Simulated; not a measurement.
Consider the following.

```xyz
3
Lattice="3.0801 -0.0017 -0.0311 -1.5415 2.5562 0.0218 -0.0328 0.0076 3.1383" Properties=species:S:1:pos:R:3 pbc="T T T"
Ti     0.0000     0.0000     0.0000
B     -0.0172     1.7026     1.5730
B      1.5231     0.8596     1.5559
```

This is a deliberately strained cell of hexagonal TiB2, held fixed while the atoms were relaxed. No spin polarisation.

The values are results of PBEsol, scalar-relativistic without spin-orbit coupling, not measurements. k-mesh 13×13×10 (Γ-centred); smearing 0.05 eV (Fermi–Dirac).

### Question
What band gap does the calculation give?

### Answer
Zero.

### Question
What is the space group of this strained cell after the atoms relax?

### Answer
P-1 (No. 2).

### Question
What pressure does the calculation give?

### Answer
4.6 GPa.

For a metal this mesh is rough: anisotropic stresses are uncertain by several tenths of a GPa, and small strain energies follow. No symmetry-breaking start was tried, so stability is untested. Run without spin polarisation: TiB2.
